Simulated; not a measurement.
Base system: Mg$_{3}$Sb$_{2}$ (space group P-3m1, No. 164; a = 4.5685 Å, c = 7.2499 Å). Axes: x lies along a and z along c of the hexagonal cell.

All numbers come from r2SCAN (plane waves to 500 eV, PAW, no SOC), earlier PAW set.

For the base:

The smallest direct gap comes out as 1.78 eV.

Now apply this change: the symmetric strain tensor [-0.0120 0.0039 0.0083; 0.0039 0.0031 0.0030; 0.0083 0.0030 -0.0076], atoms relaxed at fixed cell.

Problem. What does the calculation give for the energy relative to the base and smallest direct gap after the change?

Solution. The energy goes up by 2.1 meV/atom; the smallest direct gap decreases by 0.02 eV (1.78 eV → 1.76 eV).

With Sb present, leaving out spin-orbit coupling can change the band edges. No phonon test of stability was made.

The program is an electronic-structure code.
